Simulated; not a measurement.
By hand: formation energy of SiCO4 (I-4) from the elements

Consider the formation energy of SiCO4 (I-4) from the elements. Reaction: C (graphite) + Si (diamond) + 2 O2 (gas) → SiCO4 (I-4). The sign is products less reactants. The value is per atom of the solid.

SiCO4 (I-4), 6 atoms in the cell; this is a structure built by hand that this text hasn't matched to a measured one. Conventional cell: a = b = 4.368 Å, c = 6.580 Å, α = β = γ = 90.00°.

Setting: static, neutral cells (PAW) whose structures rest at the PBE+D3(BJ) level. The program runs with its PAW set soft_1. Other levels take these structures, unless marked own geometry. The lattices are those relaxed with PBE+D3(BJ), so at other levels the solids can be strained, which adds to the spread. A dispersion term (D3(BJ), or D4 for r2SCAN) was computed beside these levels and is taken off wherever the name lacks it. Space groups of crystals are read within 0.01 Å.

Total energies of the cells in eV, at zero smearing width. They compare only within one column; the weights balance every element.

```json
[
 {"cell": "SiCO4 (I-4)", "atoms": "6", "weight": "+4", "r2SCAN": "-3166.37832", "r2SCAN+D4 (own geometry)": "-3166.77684"},
 {"cell": "C (graphite)", "atoms": "4", "weight": "−1", "r2SCAN": "-1006.65673", "r2SCAN+D4 (own geometry)": "-1006.96563"},
 {"cell": "Si (diamond)", "atoms": "2", "weight": "−2", "r2SCAN": "-1278.13035", "r2SCAN+D4 (own geometry)": "-1278.37007"},
 {"cell": "O2 (gas)", "atoms": "2", "weight": "−8", "r2SCAN": "-1131.97288", "r2SCAN+D4 (own geometry)": "-1131.98107"}
]
```

r2SCAN: 4 × (-3166.37832) − (-1006.65673) − 2 × (-1278.13035) − 8 × (-1131.97288) = -46.813 eV; dividing by 24 atoms gives -1.95 eV/atom.

r2SCAN+D4 (own geometry): 4 × (-3166.77684) − (-1006.96563) − 2 × (-1278.37007) − 8 × (-1131.98107) = -47.553 eV; dividing by 24 atoms gives -1.98 eV/atom.

What follows from the r2SCAN value: A formula unit of SiCO4 has 6 atoms, so it forms with -1.9505 × 6 = -11.703 eV, or -1129.2 kJ/mol at 96.485 kJ/mol per eV.
